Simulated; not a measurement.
## cubic KTaO3 (1 1 0) on germanium (1 1 0) (film strained to the substrate, started from cuts of the bulks and a machine-learned relaxation; gap of only 0.04 eV by band count on the k-mesh, below the smearing width; slabs Ge16 and K3Ta3O11, which can lie off the formulas)

A periodic stack without vacuum, cubic KTaO3 (1 1 0) on germanium (1 1 0) (film strained to the substrate, started from cuts of the bulks and a machine-learned relaxation; gap of only 0.04 eV by band count on the k-mesh, below the smearing width; slabs Ge16 and K3Ta3O11, which can lie off the formulas): substrate slab Ge16, film K3Ta3O11, surface cells [[0, -1], [1, -1]] and [[1, 0], [1, 1]], film strained by +1.2 and +1.2 %, outermost planes Ge/Ge and O/O as cut, which need not be the usual terminations and can put a slab off its formula.

The start was prepared with a machine-learned potential, and the result is one local minimum, with the in-plane cell held and forces under 0.04 eV/Å; the film can end far from its bulk form.

Computed with PBE (plane waves to 420 eV, PAW). Spin–orbit coupling is left out; PBE gaps are too small against experiment. Its k-point mesh 7×4×1, Fermi–Dirac width 0.05 eV.

The interface area is 23.5 Å², the period comes out as 25.71 Å and the heights between the nearest atoms of the two slabs at the two interfaces comes out as 1.22 and 1.59 Å. The Ge–K contacts across the interfaces within 1.22 times the sum of covalent radii comes out as 4, mean 3.61 Å and the Ge–O contacts across the interfaces within 1.22 times the sum of covalent radii is 4, mean 1.84 Å. The Ge–Ta contacts across the interfaces within 1.22 times the sum of covalent radii is 3, mean 3.28 Å and the spin-polarised check at this geometry is falls back to no moment. The slope of the mean potential energy in the substrate is +1.5 MV/cm × e.

```
CELL_PARAMETERS angstrom
      4.07187    -0.00048    -0.09334
      4.07095     5.75911    -0.16324
     -0.60140     1.60257    25.71368
ATOMIC_POSITIONS crystal
  Ge 0.28686 0.46402 0.10893
  Ge 0.55064 0.70413 0.10926
  Ge 0.24113 0.97745 0.03207
  Ge 0.51966 0.22216 0.03210
  Ge 0.37546 0.42490 0.26567
  Ge 0.62695 0.67359 0.26625
  Ge 0.33364 0.94308 0.18722
  Ge 0.58681 0.19017 0.18683
  Ge 0.46122 0.39137 0.42296
  Ge 0.71922 0.63581 0.42436
  Ge 0.41697 0.90731 0.34560
  Ge 0.66863 0.15552 0.34458
  Ge 0.46381 0.05947 0.58832
  Ge 0.67264 0.41036 0.57322
  Ge 0.48782 0.84705 0.50731
  Ge 0.72988 0.11837 0.50044
  K  0.72126 0.65299 0.68812
  Ta 0.74364 0.15704 0.69668
  O  0.87453 0.93392 0.63863
  O  0.47881 0.39543 0.63590
  O  0.21197 0.15517 0.69653
  K  0.26615 0.13263 0.80396
  Ta 0.24505 0.63428 0.80464
  O  0.48307 0.39752 0.74806
  O  0.00311 0.89029 0.74868
  O  0.77738 0.63184 0.80348
  K  0.81083 0.60842 0.92165
  Ta 0.79915 0.11211 0.91180
  O  0.05120 0.86374 0.85929
  O  0.55992 0.37421 0.85880
  O  0.33451 0.10724 0.90852
  O  0.54155 0.33916 0.96867
  O  0.15020 0.87891 0.97038
```
